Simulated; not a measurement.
(YN)6/(LuN)6 rock salt (001) superlattice on YN

A (001) superlattice of 6 layers of YN and 6 of LuN (both in the rock salt type), in-plane lattice that of YN; the cell holds Y6N12Lu6.

Calculation: PBE (plane waves to 420 eV, PAW). No spin–orbit coupling; PBE gaps are too small against experiment. Its k-point mesh 9×9×1, Fermi–Dirac width 0.01 eV.

period: 28.82 Å
in-plane lattice vector: 3.469 Å
strain of bulk LuN held on this lattice, in plane and along the normal: +3.03 %, then -1.25 %
PBE gap of the superlattice over the mesh and listed points off it: under 0.05 eV

```yaml
crystal:
  lattice:
    - [3.46918, 0.00000, 0.00000]
    - [0.00000, 3.46918, 0.00000]
    - [0.00000, 0.00000, 28.81819]
  atoms:
    - { symbol: Y, position: [0.00000, 0.00000, 0.00111] }
    - { symbol: N, position: [0.50000, 0.50000, 0.00076] }
    - { symbol: Y, position: [0.50000, 0.50000, 0.08627] }
    - { symbol: N, position: [0.00000, 0.00000, 0.08634] }
    - { symbol: Y, position: [0.00000, 0.00000, 0.17135] }
    - { symbol: N, position: [0.50000, 0.50000, 0.17131] }
    - { symbol: Y, position: [0.50000, 0.50000, 0.25643] }
    - { symbol: N, position: [0.00000, 0.00000, 0.25646] }
    - { symbol: Y, position: [0.00000, 0.00000, 0.34151] }
    - { symbol: N, position: [0.50000, 0.50000, 0.34144] }
    - { symbol: Y, position: [0.50000, 0.50000, 0.42666] }
    - { symbol: N, position: [0.00000, 0.00000, 0.42701] }
    - { symbol: Lu, position: [0.00000, 0.00000, 0.50995] }
    - { symbol: N, position: [0.50000, 0.50000, 0.51024] }
    - { symbol: Lu, position: [0.50000, 0.50000, 0.59151] }
    - { symbol: N, position: [0.00000, 0.00000, 0.59144] }
    - { symbol: Lu, position: [0.00000, 0.00000, 0.67309] }
    - { symbol: N, position: [0.50000, 0.50000, 0.67312] }
    - { symbol: Lu, position: [0.50000, 0.50000, 0.75469] }
    - { symbol: N, position: [0.00000, 0.00000, 0.75465] }
    - { symbol: Lu, position: [0.00000, 0.00000, 0.83626] }
    - { symbol: N, position: [0.50000, 0.50000, 0.83633] }
    - { symbol: Lu, position: [0.50000, 0.50000, 0.91782] }
    - { symbol: N, position: [0.00000, 0.00000, 0.91753] }
```
